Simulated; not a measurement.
Take KNbO3 in the cubic perovskite structure (space group Pm-3m, No. 221; a = 3.986 Å) as the base. Axes: x, y, z lie along the cube axes.

The values are results of PBEsol (PAW, scalar-relativistic without spin-orbit coupling), not measurements.

For the base:

- Shortest interatomic distance = 1.993 Å
- Band gap = 1.53 eV
- Pressure = 0.0 kbar

It is then changed as follows: biaxial strain +0.80 %, plane normal [111], relaxed out of plane (Cartesian); in-plane vectors clamped, the third vector and the atoms free.

Q: Estimate the effect on the hole mass.

A: The hole mass comes out as 2.3 mₑ out of plane, 1.2 mₑ in plane (at R).

Q: Estimate the effect on the shortest interatomic distance.

A: The shortest interatomic distance goes up by 0.0065 Å, from 1.993 Å to 2.000 Å.

Q: Estimate the effect on the band gap.

A: The band gap falls by 0.05 eV, from 1.53 eV to 1.48 eV.

Q: What happens to the pressure?

A: The pressure (mean of the normal stresses, compression positive) goes from zero to -17.9 kbar.

Q: Estimate the effect on the electron mass.

A: The electron mass comes out as 0.45 mₑ out of plane, 0.35 mₑ in plane (at Γ).

Masses are band curvatures over ±0.01 Å⁻¹ around the edge. No phonon test of stability was made. Many cubic perovskites are stable only at high temperature; tilts and polar distortions were not tested. This is not the structure that KNbO3 has at room temperature and ambient pressure.
